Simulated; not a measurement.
Defect: C vacancy in ZrC (Fm-3m), neutral cell. Calculation: PBE, PAW (plane waves to 420 eV).

Cell of 64 host sites held at the relaxed PBE lattice; a 2×2×2 k-point mesh shifted by half a step; Fermi-Dirac width 0.10 eV, spin-restricted; finite-size errors left in. Static, classical nuclei. Forms of the defect that were not tried may lie lower.

Barriers: single points on a 3×3×3 k-point mesh shifted by half a step at the bands' geometries (they differ from the bands' own by up to 0.14 eV, and are uncertain by about as much).

Relaxed starting cell (atoms counted from 1):

```yaml
crystal:
  lattice:
    - [9.41780, 0.00000, 0.00000]
    - [0.00000, 9.41780, 0.00000]
    - [0.00000, 0.00000, 9.41780]
  atoms:
    - { symbol: Zr, position: [0.98999, 0.99982, 0.00060] }
    - { symbol: Zr, position: [0.99766, 0.99983, 0.50059] }
    - { symbol: Zr, position: [0.99767, 0.49982, 0.00060] }
    - { symbol: Zr, position: [0.99903, 0.49983, 0.50060] }
    - { symbol: Zr, position: [0.50872, 0.99982, 0.00059] }
    - { symbol: Zr, position: [0.50105, 0.99983, 0.50060] }
    - { symbol: Zr, position: [0.50106, 0.49983, 0.00060] }
    - { symbol: Zr, position: [0.49969, 0.49983, 0.50060] }
    - { symbol: C, position: [0.24936, 0.99983, 0.50060] }
    - { symbol: C, position: [0.24936, 0.49983, 0.00060] }
    - { symbol: C, position: [0.24936, 0.49982, 0.50060] }
    - { symbol: C, position: [0.74936, 0.99983, 0.00060] }
    - { symbol: C, position: [0.74936, 0.99983, 0.50060] }
    - { symbol: C, position: [0.74936, 0.49983, 0.00060] }
    - { symbol: C, position: [0.74936, 0.49983, 0.50060] }
    - { symbol: Zr, position: [0.99960, 0.24959, 0.25036] }
    - { symbol: Zr, position: [0.99960, 0.24959, 0.75083] }
    - { symbol: Zr, position: [0.99960, 0.75006, 0.25036] }
    - { symbol: Zr, position: [0.99960, 0.75007, 0.75083] }
    - { symbol: Zr, position: [0.49912, 0.24958, 0.25036] }
    - { symbol: Zr, position: [0.49912, 0.24959, 0.75084] }
    - { symbol: Zr, position: [0.49912, 0.75007, 0.25036] }
    - { symbol: Zr, position: [0.49912, 0.75006, 0.75084] }
    - { symbol: C, position: [0.24936, 0.24883, 0.24960] }
    - { symbol: C, position: [0.24936, 0.24882, 0.75160] }
    - { symbol: C, position: [0.24936, 0.75083, 0.24960] }
    - { symbol: C, position: [0.24936, 0.75083, 0.75160] }
    - { symbol: C, position: [0.74936, 0.24987, 0.25064] }
    - { symbol: C, position: [0.74936, 0.24987, 0.75056] }
    - { symbol: C, position: [0.74936, 0.74978, 0.25064] }
    - { symbol: C, position: [0.74936, 0.74978, 0.75056] }
    - { symbol: Zr, position: [0.24935, 0.99983, 0.25997] }
    - { symbol: Zr, position: [0.24936, 0.99982, 0.74123] }
    - { symbol: Zr, position: [0.24936, 0.49982, 0.25230] }
    - { symbol: Zr, position: [0.24936, 0.49983, 0.74890] }
    - { symbol: Zr, position: [0.74936, 0.99982, 0.25229] }
    - { symbol: Zr, position: [0.74936, 0.99983, 0.74890] }
    - { symbol: Zr, position: [0.74936, 0.49983, 0.25093] }
    - { symbol: Zr, position: [0.74936, 0.49983, 0.75027] }
    - { symbol: C, position: [0.00037, 0.99983, 0.24960] }
    - { symbol: C, position: [0.00036, 0.99983, 0.75160] }
    - { symbol: C, position: [0.99932, 0.49983, 0.25064] }
    - { symbol: C, position: [0.99932, 0.49982, 0.75056] }
    - { symbol: C, position: [0.49836, 0.99983, 0.24960] }
    - { symbol: C, position: [0.49836, 0.99983, 0.75161] }
    - { symbol: C, position: [0.49940, 0.49982, 0.25064] }
    - { symbol: C, position: [0.49940, 0.49982, 0.75056] }
    - { symbol: Zr, position: [0.24936, 0.25919, 0.00060] }
    - { symbol: Zr, position: [0.24936, 0.25152, 0.50060] }
    - { symbol: Zr, position: [0.24936, 0.74045, 0.00060] }
    - { symbol: Zr, position: [0.24936, 0.74813, 0.50060] }
    - { symbol: Zr, position: [0.74936, 0.25152, 0.00060] }
    - { symbol: Zr, position: [0.74936, 0.25016, 0.50060] }
    - { symbol: Zr, position: [0.74936, 0.74813, 0.00060] }
    - { symbol: Zr, position: [0.74936, 0.74950, 0.50060] }
    - { symbol: C, position: [0.00036, 0.24883, 0.00060] }
    - { symbol: C, position: [0.99932, 0.24987, 0.50060] }
    - { symbol: C, position: [0.00036, 0.75083, 0.00060] }
    - { symbol: C, position: [0.99932, 0.74978, 0.50060] }
    - { symbol: C, position: [0.49836, 0.24882, 0.00060] }
    - { symbol: C, position: [0.49940, 0.24987, 0.50060] }
    - { symbol: C, position: [0.49836, 0.75083, 0.00060] }
    - { symbol: C, position: [0.49940, 0.74978, 0.50060] }
```

End state 1 differs by these moves (Å; atoms that move under 0.08 Å are left out):

```json
[
 {"atom": "1", "element": "Zr", "Δx": "0.09", "Δy": "0.00", "Δz": "0.00"},
 {"atom": "5", "element": "Zr", "Δx": "-0.09", "Δy": "0.00", "Δz": "0.00"},
 {"atom": "19", "element": "Zr", "Δx": "-0.09", "Δy": "0.00", "Δz": "0.00"},
 {"atom": "23", "element": "Zr", "Δx": "0.09", "Δy": "0.00", "Δz": "0.00"},
 {"atom": "27", "element": "C", "Δx": "0.00", "Δy": "2.34", "Δz": "2.34"},
 {"atom": "32", "element": "Zr", "Δx": "0.00", "Δy": "0.02", "Δz": "-0.09"},
 {"atom": "33", "element": "Zr", "Δx": "0.00", "Δy": "0.09", "Δz": "0.09"},
 {"atom": "35", "element": "Zr", "Δx": "0.00", "Δy": "-0.09", "Δz": "0.02"},
 {"atom": "48", "element": "Zr", "Δx": "0.00", "Δy": "-0.09", "Δz": "0.02"},
 {"atom": "50", "element": "Zr", "Δx": "0.00", "Δy": "0.09", "Δz": "0.09"},
 {"atom": "51", "element": "Zr", "Δx": "0.00", "Δy": "0.02", "Δz": "-0.09"}
]
```

### Question
Give the forward and backward barriers to end state 1 at the level PBE, PAW.

### Answer
forward 4.12 eV, backward 4.12 eV; at the saddle point atom 27 has neighbours 2 Zr at 2.03 Å. The saddle point's order was not checked, and it lies on a symmetry element of the cell, where a band can be held.
